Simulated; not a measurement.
Levels about the gap of amorphous Si$_{30}$C$_{12}$N$_{24}$ (66 atoms in a cell of 911 Å³, 2.41 g/cm³; zone centre alone, so wide bands show as single levels with stretches between that a denser mesh fills), at the geometry that PBE relaxed, where it gives -2.1 GPa on a denser mesh. The participation number counts the atoms over which a state spreads; weights are charges in smoothed Voronoi cells. The levels come from a single point, so bond lengths are those of that geometry. Method of the levels: PBE, scalar-relativistic without spin-orbit coupling. Sampling: the zone centre alone; Fermi-Dirac width 0.02 eV; no spin polarisation. The spacing of 0.59 eV between the highest filled and lowest empty level is far above the smearing width, but it is a value of this cell at the zone centre alone.

It comes from a melt-quench run on a machine-learned potential (CHGNet), relaxed afterwards by DFT. N atoms were pushed apart under 1.9 Å during the dynamics, to hinder bonds among them. The hot cell started wider than the set density and was brought back towards it in steps. It is the lowest in DFT energy of 2 quenches. It is a model cell: composition and starting density were chosen by hand, and all elements were melted together. No dispersion term was used. A short ab initio anneal came between quench and relaxation. Its density started from a set value of 2.41 and ended at 2.41 g/cm³. The simulated quench (nominally 2000 K/ps over its main leg) is rapid and tends to freeze in more defects than a deposited or slowly cooled glass has. Values belong to this one cell and scatter from quench to quench. The volume was held where the preparation left it and the shape relaxed, at a PBE pressure of -2.1 GPa (tension). Stress components on the final sampling reach 2.2 GPa. On a 2×2×2 Γ-centred mesh force components of up to 0.55 eV/Å stay, since the relaxation ran on the zone centre alone.

```csv
"E - E(highest filled), eV",filling,participation number,largest on,weight Si,weight N,weight C
-0.95,filled,31.2,"N, 2 neighbours",0.41,0.38,0.22
-0.89,filled,37.6,"Si, 4 neighbours",0.43,0.34,0.23
-0.67,filled,27.7,"N, 2 neighbours",0.37,0.39,0.24
-0.54,filled,31.9,"N, 3 neighbours",0.35,0.38,0.27
-0.34,filled,25.1,"C, 3 neighbours",0.40,0.32,0.28
-0.25,filled,30.4,"Si, 3 neighbours",0.40,0.37,0.23
0.00,filled,11.3,"C, 3 neighbours",0.39,0.27,0.34
0.59,empty,25.2,"Si, 4 neighbours",0.53,0.26,0.22
0.64,empty,11.8,"C, 3 neighbours",0.41,0.29,0.30
1.02,empty,13.1,"C, 3 neighbours",0.29,0.37,0.34
1.24,empty,33.2,"Si, 4 neighbours",0.54,0.25,0.22
1.34,empty,23.2,"C, 3 neighbours",0.47,0.28,0.25
1.55,empty,15.7,"C, 2 neighbours",0.30,0.33,0.37
1.70,empty,10.8,"Si, 3 neighbours",0.63,0.25,0.12
```

Most localised among these is the empty level at +1.70 eV, which still spreads over about 11 atoms. It is largest on a Si atom, which has 3 neighbours (N 1.81 Å, N 1.87 Å, C 1.93 Å).
